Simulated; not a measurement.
# PbTiO3, response to strain

The reference is PbTiO3 in the cubic perovskite structure (space group Pm-3m, No. 221; a = 3.967 Å). Axes: x, y, z lie along the cube axes.

Strains are applied to the cell and any free atomic positions relax; under biaxial strain the out-of-plane vector relaxes too.

Levels (PAW, earlier PAW set): PBE (420 eV, no spin-orbit coupling); r2SCAN (500 eV, no SOC).

The base cell above is that of PBE; each level relaxes its own structures.

Notes on the quantities. pressure: mean of the normal stresses, compression positive.

| case | pressure, PBE | pressure, r2SCAN |
|---|---|---|
| biaxial strain +3.87 %, plane normal [110], relaxed out of plane | -72.4 kbar | -81.1 kbar |
| isotropic strain −1.05 % | 58.9 kbar | 65.5 kbar |
| isotropic strain −0.68 % | 37.1 kbar | 41.3 kbar |
| isotropic strain +0.43 % | -21.7 kbar | -24.1 kbar |
| isotropic strain +1.20 % | -57.2 kbar | -63.7 kbar |
| uniaxial strain ε_yy = −0.35 % | 6.1 kbar | 6.8 kbar |
| uniaxial strain ε_zz = −1.19 % | 21.7 kbar | 24.1 kbar |

The two levels differ by at most about 8.7 kbar. They put the cases in the same order.

Stability against distortions was not tested. All final runs are without spin polarisation. Many cubic perovskites are stable only at high temperature; tilts and polar distortions were not tested. This is not the structure that PbTiO3 has at room temperature and ambient pressure.
